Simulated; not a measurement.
## MgS: stress against strain

MgS (rock salt, Fm-3m, 17.879 Å³/atom at rest) under an equal strain ε in the (111) plane with the normal axis free, as in a coherent film. PBE in a plane-wave DFT program (PAW, default set), 420 eV, 11×11×11 Γ-centred mesh, Fermi-Dirac smearing 0.05 eV; ions are relaxed within the symmetry of each cell. Stress is positive for a compressed cell.

Here s stands for strain and y for stress xx.

| strain (%) | stress xx (GPa) |
|---|---|
| -1.25 | 2.15 |
| -0.83 | 1.41 |
| -0.42 | 0.70 |
| 0.00 | 0.00 |
| 0.42 | -0.68 |
| 0.83 | -1.32 |
| 1.25 | -1.96 |
| 2.50 | ? |

Q: Fit y against s with a straight line, and predict the withheld value at s = 2.50.

A: Means: s 0, y 0.043. About the means, the sum of products is -7.9830 and the sum of squares of s is 4.8556; the slope is their ratio. Least squares gives y = 0.043 - 1.6441·s. Residuals (row less fit): 0.052, 0.002, -0.034, -0.043, -0.032, 0.002, 0.052; standard error 0.043 (degrees of freedom: 5). The slope gives the biaxial elastic modulus of this plane = 164 ± 2.0 GPa. At the withheld row, y = 0.043 - 1.6441 × 2.50 = -4.067 GPa. The calculation gives -3.74 GPa, 0.327 GPa above the prediction (5.6 % of the range of y in the table). The row lies outside the fitted rows, so this is an extrapolation. From the scatter of the fitted rows alone, a prediction at this place has a standard error of 0.068 GPa, so the miss is 4.8 times that.

One order more, fitted to all 13 runs of the series, follows each within 0.01, so the miss is the next term of a smooth law. Rows are the converged runs of the series near zero and its far end; series whose fitted rows scatter by over a few per cent of the range, as at a crossing or softening among them, aren't shown in this form. Most that stay on the fit to the last digits aren't either.
